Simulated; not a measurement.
Start of a relaxation of rock salt SrO, (001) cell, strained to BaO -2.0% (held in plane at the lattice of BaO strained by -2 %):

```
CELL_PARAMETERS angstrom
      3.86238     0.00000     0.00000
      0.00000     3.86238     0.00000
      0.00000     0.00000     4.95926
ATOMIC_POSITIONS crystal
  Sr 0.00000 0.00000 0.00000
  O  0.50000 0.50000 0.00000
  Sr 0.50000 0.50000 0.50000
  O  0.00000 0.00000 0.50000
```

These are PBE (plane waves to 420 eV, PAW) values and carry that method's errors. No spin–orbit coupling. Its k-point mesh 8×8×6, Fermi–Dirac width 0.01 eV.

Held fixed: cell quantities a, b, angles; free forces relaxed under 0.01 eV/Å.

**Question.** What does it relax into, and how much energy is released?

**Answer.** The energy falls by 0.018 eV, and the end has space group I4/mmm, which the start had and the run cannot lower.

```
CELL_PARAMETERS angstrom
      3.86238     0.00000     0.00000
      0.00000     3.86238     0.00000
      0.00000     0.00000     5.05807
ATOMIC_POSITIONS crystal
  Sr 0.00000 0.00000 0.00000
  O  0.50000 0.50000 0.00000
  Sr 0.50000 0.50000 0.50000
  O  0.00000 0.00000 0.50000
```
